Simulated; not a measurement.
S vacancy (V_S) in zinc-blende ZnS: one set of geometries, relaxed with PBE, evaluated (PAW, plane waves to 420 eV, 500 eV under r2SCAN) with PBE, r2SCAN.

Set-up: 64-site cell; 2×2×2 shifted k-points; start: the S site; charged states image-corrected; finite-size errors of tenths of an eV; flagged in the runs: a strain field that reaches the edge of the cell.

```csv
quantity,PBE,r2SCAN
host gap (eV),2.01,2.56
"ε(+2/+1) above the VBM (eV), not thermodynamic with either functional",1.55,1.82
"ε(+1/0) above the VBM (eV), not thermodynamic with either functional",0.78,1.15
largest moment on one atom at charge +1 (μB),0.02,0.02
neutral formation energy against S8 molecule in a box (eV),3.62,4.37
```

PBE narrows the gap by 0.55 eV against r2SCAN, the highest level run, and puts the levels shown 0.32 eV lower above the valence-band maximum on average (from the rounded values). With both functionals ε(+2/+1) lies above ε(+1/0), so charge +1 is never the most stable one. That charge has an odd number of electrons, yet hardly any moment sits on the atoms: the spin may be spread out or quenched by smearing, which leaves some doubt on both levels.

The program is an electronic-structure code.
